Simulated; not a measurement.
Subject: the surface energy of the Si(100) slab with 2 Si2H2, the mean of its two faces, with the listed reservoirs for the atoms in excess. Reaction: 32 Si (diamond) + 2 H2 (gas) → cell A.

Cell A: a slab of Si (diamond, Fd-3m) cut along (100), 36 atoms, rectangular cell of 3.87 × 7.74 Å (29.9 Å²), symmetry P2/m within 0.02 Å, 22.9 Å thick under 16 Å of vacuum, in-plane vectors held at the crystal's; planes from bottom to top: H2 | Si2 × 16 | H2; added, foreign or displaced atoms, above the top plane and below the bottom plane: two times Si2H2 bound through Si to 2 Si at 2.36 Å; spin state with PBE: run without spin, k-point mesh 6×3×1.
```yaml
crystal:
  lattice:
    - [3.86787, 0.00000, 0.00000]
    - [0.00000, 7.73573, 0.00000]
    - [0.00000, 0.00000, 38.87751]
  atoms:
    - { symbol: Si, position: [0.00000, 0.09404, 0.75864] }
    - { symbol: Si, position: [0.00000, 0.40576, 0.75873] }
    - { symbol: Si, position: [0.50000, 0.01457, 0.72748] }
    - { symbol: Si, position: [0.50000, 0.48555, 0.72762] }
    - { symbol: Si, position: [0.50000, 0.25042, 0.68895] }
    - { symbol: Si, position: [0.50000, 0.74977, 0.69595] }
    - { symbol: Si, position: [0.00000, 0.25041, 0.65493] }
    - { symbol: Si, position: [0.00000, 0.74970, 0.65999] }
    - { symbol: Si, position: [0.00000, 0.50608, 0.62236] }
    - { symbol: Si, position: [0.00000, 0.99402, 0.62265] }
    - { symbol: Si, position: [0.50000, 0.50430, 0.58730] }
    - { symbol: Si, position: [0.50000, 0.99573, 0.58771] }
    - { symbol: Si, position: [0.50000, 0.75108, 0.55169] }
    - { symbol: Si, position: [0.50000, 0.24898, 0.55333] }
    - { symbol: Si, position: [0.00000, 0.75141, 0.51692] }
    - { symbol: Si, position: [0.00000, 0.24859, 0.51809] }
    - { symbol: Si, position: [0.00000, 0.00141, 0.48191] }
    - { symbol: Si, position: [0.00000, 0.49859, 0.48308] }
    - { symbol: Si, position: [0.50000, 0.00102, 0.44667] }
    - { symbol: Si, position: [0.50000, 0.49892, 0.44831] }
    - { symbol: Si, position: [0.50000, 0.25427, 0.41229] }
    - { symbol: Si, position: [0.50000, 0.74570, 0.41270] }
    - { symbol: Si, position: [0.00000, 0.25598, 0.37735] }
    - { symbol: Si, position: [0.00000, 0.74392, 0.37764] }
    - { symbol: Si, position: [0.00000, 0.50030, 0.34001] }
    - { symbol: Si, position: [0.00000, 0.99959, 0.34507] }
    - { symbol: Si, position: [0.50000, 0.50023, 0.30405] }
    - { symbol: Si, position: [0.50000, 0.99958, 0.31105] }
    - { symbol: Si, position: [0.50000, 0.76445, 0.27238] }
    - { symbol: Si, position: [0.50000, 0.23543, 0.27252] }
    - { symbol: Si, position: [0.00000, 0.84424, 0.24127] }
    - { symbol: Si, position: [0.00000, 0.15596, 0.24136] }
    - { symbol: H, position: [0.00000, 0.02666, 0.79490] }
    - { symbol: H, position: [0.00000, 0.47267, 0.79503] }
    - { symbol: H, position: [0.00000, 0.77733, 0.20497] }
    - { symbol: H, position: [0.00000, 0.22334, 0.20510] }
```

Reference: Si (diamond, Fd-3m), 4 atoms in the cell, the relaxed perfect crystal repeated, atoms not moved again, k-point mesh 6×3×8 on the run's own vectors.

Reference: an isolated H2 molecule (singlet) in a box of 11 × 11 × 13 Å.

All numbers come from an electronic-structure code, plane waves with PAW, the program's default PAW set, cutoff 420 eV, 500 eV for r2SCAN. The structures are at rest with PBE, within the held lattices; other levels are single points on them. HSE06 runs on coarser k-point meshes, mended by the PBE difference between the two meshes. Neutral cells; Fermi-Dirac smearing of at most 0.05 eV in the solids, energies taken to zero width. The lattices are those relaxed with PBE, so at other levels the solids can be strained, which adds to the spread. Larger cells are relaxed from a start prepared with the learned potential CHGNet, on a coarser mesh till forces fall under 0.03 eV/Å, which some starts already meet. A dispersion term (D3(BJ), or D4 for r2SCAN) was computed beside these levels and is taken off wherever the name lacks it. Nuclei at rest; no vibrational terms. Cells are local rest points, mostly with their start's symmetry. Values are for these cell sizes. Cell A has symmetry P2/m within 0.02 Å and got no random move, so less symmetric positions, which may lie lower, weren't tried.

Task: What value does HSE06 give?

Result: 0.24 J/m², for 32 Si (diamond) + 2 H2 (gas) → cell A.

Task: What do the other levels give, and how wide is the spread?

Result: 
```csv
Level,value (J/m²),less HSE06
PBE,0.24,0.00
r2SCAN,0.29,0.05
```

PBE and HSE06 agree as rounded here, while r2SCAN lies 0.05 J/m² higher.
